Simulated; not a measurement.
Checking a run of the unnamed code on AgGaS2 (I-42d, 8 atoms in the cell). The aim is a self-consistent single point with DFT, PBE, plane waves, default PAW files.

Cell that was meant: a = 6.5324 Å, b = 6.5324 Å, c = 6.5324 Å, α = 127.97°, β = 127.97°, γ = 76.68°.

Part of the input:

Unnamed-code input:
```yaml
    - { symbol: S, position_ang: [1.43265600, -1.20343104, 3.84280125] }
    - { symbol: S, position_ang: [1.66188096, 1.43265600, 1.28093375] }
    - { symbol: S, position_ang: [1.43265600, 4.06874304, -1.28093375] }
basis:
  ecutwfc: 40
kpoints:
  mp_grid: { grid: [6, 6, 6] }
hamiltonian:
```

Log, with long lists cut:

```
   [... lines left out ...]
Symmetry: 8 space group operations
Space group: I-42d (ITA 122), of the structure as read, at distance tolerance 5.5e-5 Å
k-points: 30 of 216 (time reversal used)
Initial density: superposition of atomic densities (neutral atoms: chi_scale 0, normalization atom), corrected by the library's trained network
Initial wavefunctions: pseudopotential atomic-orbital guess
Eigensolver: davidson
Functional: x = pbe(κ = 0.804, μ = 0.2195149727645171), c = pbe(β = 0.06672455060314922)
SCF iter   1: F=—  HF=-24803.423337 eV  |F-HF|=—  |Δ(HF+E_count)|=         —  Δρ=1.55e0  dr2=3.86e3  ethr=1.77e-3  ⟨swp⟩=1.0  Hψ=2884  notcnv=0
all-band conjugate gradients solve this SCF's bands
preconditioner: auto → LDOS
SCF iter   2: F=—  HF=-21925.821300 eV  |F-HF|=—  |Δ(HF+E_count)|=    2.88e3  Δρ=1.85e-1  dr2=1.11e2  ethr=1.77e-3  ⟨swp⟩=7.1  Hψ=8167  notcnv=0  defer=97
   [... lines left out ...]
SCF iter   7: F=—  HF=-21849.961921 eV  |F-HF|=—  |Δ(HF+E_count)|=   2.41e-2  Δρ=4.63e-5  dr2=6.00e-6  ethr=3.58e-8  ⟨swp⟩=2.8  Hψ=2863  notcnv=0  defer=95
SCF iter   8: F=—  HF=-21849.961918 eV  |F-HF|=—  |Δ(HF+E_count)|=   2.53e-6  Δρ=9.40e-6  dr2=1.79e-7  ethr=6.82e-9  ⟨swp⟩=2.0  Hψ=2306  notcnv=0  defer=95
SCF iter   9: F=-21849.961918 eV  HF=-21849.961918 eV  |F-HF|=9.74e-9  |Δ(HF+E_count)|=   8.34e-8  Δρ=2.20e-6  dr2=1.49e-8  ethr=1.14e-10  ⟨swp⟩=12.9  Hψ=6704  notcnv=0
SCF 1 converged in 9 iterations: F = -21849.961918 eV  dr2 = 1.49e-8
Free energy (F): -21849.961918 eV
Internal energy: -21849.957646 eV  (E = F + TS)
E sigma→0 (E₀):  -21849.959782 eV
Entropy (-TS):   -0.004272 eV (-0.534 meV/atom)
Fermi energy:    19.747708 eV
--- Forces (eV/Å), atoms counted from 1 ---
  atom   1  Ga    -0.00000000    -0.00000000    -0.00000000
  atom   2  Ga    -0.00000000     0.00000000    -0.00000000
  atom   3  Ag     0.00000000     0.00000000     0.00000000
  atom   4  Ag     0.00000000    -0.00000000     0.00000000
  atom   5  S     -9.77291364    -0.00000000     0.00000000
  atom   6  S      0.00000000     9.77291364     0.00000000
  atom   7  S      9.77291364     0.00000000     0.00000000
  atom   8  S      0.00000000    -9.77291364     0.00000000
--- Stress (GPa, compression-positive) ---
    -2422.996193       0.000000      -0.000000
        0.000000   -2422.996193       0.000000
        0.000000       0.000000   -2477.772790
  P = ⅓ Tr σ = -2441.2551 GPa (-24412.551 kbar)
  The stress holds no Pulay correction (an occupied level lies too near the plane-wave cutoff): it is that at fixed plane waves, as pw.x and ABINIT print it
```

Is anything amiss in this input, and did it matter?

The run is not sound. The fault is this: a cutoff meant in Ry typed as a bare number, read as eV. A bare number is read in the key's own unit, and eV, Ry (13.6 eV) and Ha (27.2 eV) lie far apart, so the setting ends up far from the one that was meant. To fix it, convert the value to the unit that the key expects. The run converged in 9 iterations without an error; against the sound input the free energy goes up by 564 eV/atom, the pressure goes from 3.79 to -2441 GPa, the largest force goes from 0.334 to 9.773 eV/Å and no clean gap remains on the mesh (levels overlap or are partly filled), against 1.19 eV before.

An input that runs soundly differs in these lines (not the only fix; some lines may just follow from the change or write a value another way):
```diff
-basis:
-  ecutwfc: 40
```

With that input, the run converged in 6 iterations: free energy E − TS (on the zero of these files) -26359.4142 eV; top of the valence band (on the code's own zero) 7.54 eV; gap on the k-point mesh 1.19 eV; pressure 3.79 GPa; largest force (vector length) 0.334 eV/Å (DFT, PBE, plane waves, default PAW files).

On the sound input: the starting cell has typed, rounded lattice constants, without a prior relaxation at this level. Its lattice was rescaled by a random factor within 2.5 % of one. With a pressure of about 4 GPa the cell is away from its equilibrium volume at this level. The unnamed code's pressure includes its estimate of the finite-basis (Pulay) stress.
